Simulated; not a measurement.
A geometry from early in the relaxation of NH2 on the (0001) surface of wurtzite GaN (2x2 Ga adatom at T4; a constructed slab, bottom: 3 H on 4 bottom sites), one in a cell of 36 Å², started at the site 'over Ga at depth 1.7 Å'.

Host crystal: wurtzite GaN, with a band gap (PBE, scalar-relativistic without spin-orbit coupling).

```xyz
47
Lattice="6.4370 0.0000 0.0000 -3.2185 5.5746 0.0000 0.0000 0.0000 33.0000" Properties=species:S:1:pos:R:3 pbc="T T T"
N      1.6122     0.9274    10.6611
N      4.8248     0.9274    10.6603
N      0.0000     3.7198    10.6603
N      3.2184     3.7165    10.5875
Ga    -0.0003     1.8583    11.2864
Ga     3.2187     1.9411    11.2487
Ga    -1.6809     4.6039    11.2487
Ga     1.6808     4.6041    11.2498
N      0.0000     1.8582    13.2295
N      3.2185     1.8582    13.2295
N     -1.6092     4.6455    13.2295
N      1.6092     4.6455    13.2295
Ga     1.6092     0.9291    13.8758
Ga     4.8277     0.9291    13.8758
Ga     0.0000     3.7164    13.8758
Ga     3.2185     3.7164    13.8758
N      1.6071     0.9303    15.8424
N      4.8298     0.9255    15.8438
N      0.0042     3.7164    15.8438
N      3.2142     3.7188    15.8457
Ga    -0.0022     1.8595    16.4980
Ga     3.2206     1.8598    16.4923
Ga    -1.6096     4.6428    16.4923
Ga     1.6096     4.6453    16.5162
N     -0.0048     1.8610    18.4567
N      3.2233     1.8605    18.4533
N     -1.6088     4.6402    18.4533
N      1.6089     4.6456    18.5089
Ga     1.6098     0.9288    19.1122
Ga     4.8272     0.9585    19.1310
Ga    -0.0257     3.7021    19.1310
Ga     3.2442     3.7015    19.1292
N      1.6096     0.9289    21.0027
N      4.8277     0.9568    21.1295
N     -0.0240     3.7025    21.1295
N      3.2430     3.7022    21.1283
Ga     0.0255     1.8435    21.8924
Ga     3.1932     1.8436    21.8923
Ga    -1.6092     4.6747    21.8923
Ga     1.6097     4.6452    21.4371
H      1.5964     0.9365     9.6352
H      4.8405     0.9363     9.6345
H      0.0001     3.7017     9.6345
Ga     1.6093     0.9291    23.5817
N      0.0255     1.8435    24.3618
H      0.8455     1.8435    24.9417
H     -0.7945     1.8435    24.9417
```

Model: 47-atom slab, 13.9 Å thick at the start with caps and adatoms under the adsorbate (thin: gaps and levels are the slab's own), 4x4x1 mesh, Fermi-Dirac 0.01 eV, dipole correction, one frame; no symmetry held; spin-polarised, no spin-orbit, no U, no dispersion correction.

Question: Which of the free atoms feel forces over three tenths of the largest in PBE, and what are they? Held atoms (counted from 1): 1, 2, 3, 4, 5, 6, 7, 8, 9, 10, 11, 12, 13, 14, 15, 16, 17, 18, 19, 20, 41, 42, 43.

Answer: 

```json
[
 {"atom": "H46", "Fx (eV/Å)": "0.20", "Fy": "1.58", "Fz": "2.04"},
 {"atom": "Ga44", "Fx (eV/Å)": "1.10", "Fy": "-2.06", "Fz": "-0.29"},
 {"atom": "Ga37", "Fx (eV/Å)": "-0.44", "Fy": "0.49", "Fz": "-1.29"},
 {"atom": "N45", "Fx (eV/Å)": "0.10", "Fy": "0.30", "Fz": "-1.17"},
 {"atom": "H47", "Fx (eV/Å)": "-0.73", "Fy": "-0.54", "Fz": "0.37"}
]
```
